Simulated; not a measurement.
Consider the surface energy of the 28-atom C slab, the mean of its two faces. Reaction: 28 C (graphite) → cell A.

Cell A: a twisted bilayer of graphene, two flat sheets rotated against each other rather than stacked as in graphite, so that its energy over graphite also holds the cost of the twist; a slab of composition C28 built on C (graphite, P6₃/mmc) (0001), with 15 atoms on that crystal's sites, 28 atoms, hexagonal cell of 6.52 Å (36.8 Å²), symmetry P622 within 0.02 Å, 3.5 Å thick under 15 Å of vacuum, in-plane vectors held at the crystal's; planes from bottom to top: C14 × 2, in two parts with no bond between them, 3.5 Å apart at the widest; spin state with PBE: run without spin, k-point mesh 5×5×1.
```
CELL_PARAMETERS angstrom
      6.52175     0.00000     0.00000
     -3.26088     5.64800     0.00000
      0.00000     0.00000    18.91172
ATOMIC_POSITIONS crystal
  C  0.19047 0.23810 0.40748
  C  0.23810 0.04763 0.40748
  C  0.33333 0.66667 0.40756
  C  0.38092 0.47617 0.40758
  C  0.47617 0.09525 0.40758
  C  0.52383 0.90475 0.40758
  C  0.61908 0.52383 0.40758
  C  0.66667 0.33333 0.40756
  C  0.76190 0.95237 0.40748
  C  0.80953 0.76190 0.40748
  C  0.90475 0.38092 0.40758
  C  0.95237 0.19047 0.40748
  C  0.04763 0.80953 0.40748
  C  0.09525 0.61908 0.40758
  C  0.38092 0.90475 0.59242
  C  0.33333 0.66667 0.59244
  C  0.23810 0.19047 0.59252
  C  0.19047 0.95237 0.59252
  C  0.52383 0.61908 0.59242
  C  0.47617 0.38092 0.59242
  C  0.80953 0.04763 0.59252
  C  0.76190 0.80953 0.59252
  C  0.66667 0.33333 0.59244
  C  0.61908 0.09525 0.59242
  C  0.95237 0.76190 0.59252
  C  0.90475 0.52383 0.59242
  C  0.09525 0.47617 0.59242
  C  0.04763 0.23810 0.59252
```

Reference: C (graphite, P6₃/mmc), 28 atoms in the cell, the relaxed perfect crystal repeated, atoms not moved again, k-point mesh 5×5×4 on the run's own vectors.

Computed with an electronic-structure code (plane waves, PAW), the program's default PAW set, cutoff 420 eV, 500 eV for r2SCAN. The structures are at rest with PBE+D3(BJ), within the held lattices; other levels are single points on them. HSE06 runs on coarser k-point meshes, mended by the PBE difference between the two meshes. Some cells are metallic or hold partly filled levels, where a hybrid on a coarse mesh is less sure. Neutral cells; Fermi-Dirac smearing of at most 0.05 eV in the solids, energies taken to zero width. The lattices are those relaxed with PBE+D3(BJ) or held as stated, so at other levels the solids can be strained, which adds to the spread. Larger cells are relaxed from a start prepared with the learned potential CHGNet till forces fall under 0.03 eV/Å, which some starts already meet. A dispersion term (D3(BJ), or D4 for r2SCAN) was computed beside these levels and is taken off wherever the name lacks it. No zero-point or thermal terms. The structures are the rest points that the relaxations reached, not proven lowest. No correction for cell size. Graphite is a semimetal whose bands meet near the zone's corner K, and those of cell A come close there too. A 5×5 in-plane mesh misses K, while a Γ-centred 3×3 mesh, as coarse as that of HSE06 for cell A, holds it, so partly filled levels that show up only with HSE06 are no sign of a different state. Cell A has symmetry P622 within 0.02 Å and got no random move, so less symmetric positions, which may lie lower, weren't tried.

Levels: PBE, PBE+D3(BJ), PBEsol, r2SCAN, r2SCAN+D4, HSE06.

Question: Do the levels agree on the sign?

Answer: too close to call: PBE (-0.05), PBEsol (0.01), r2SCAN (0.05), HSE06 (-0.03); uphill: PBE+D3(BJ) (0.19), r2SCAN+D4 (0.18) (values in J/m²; within 0.05 J/m² of zero counts as too close to call). The levels shown span 0.24 J/m², from PBE (-0.05) to PBE+D3(BJ) (0.19).

The program is an electronic-structure code.
